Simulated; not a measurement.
A bare Pd wire along [111], 19 atoms a period, relaxed period 6.649 Å, atoms relaxed at each strain.

```tsv
strain	energy (meV a period)	axial force (nN)
-0.015	+36.7	-1.21
+0.015	+38.3	+1.20
```

Calculation: PBE (plane waves to 420 eV, PAW). Mesh 1×1×10. No spin polarisation, so a magnetic state wasn't tested. Periodic along z alone, with about 11 Å of vacuum beside it. An idealised model, cut from the bulk lattice. Symmetry and one short period hold its shape; lower forms weren't sought. Buckling under compression is shut out by symmetry and the short period. Energies are free energies at a Fermi–Dirac width of 0.05 eV, from the unstrained cell.

Largest distance between nuclei across the axis 6.1 Å.

Work out the axial stiffness dF/dε in two ways, and what it means for a modulus.

From the forces: (+1.20 − (-1.21))/0.030 = 80.3 nN. From the energies: (E₊ + E₋)/(ε² c) = 0.0750 eV/(0.015² × 6.649 Å) = 50.13 eV/Å = 80.3 nN. The two agree to within 1 %. A modulus needs an area, which is a convention at this size: a disc as wide as the nuclei (6.1 Å) gives 275 GPa, one 2.5 Å wider 138 GPa.
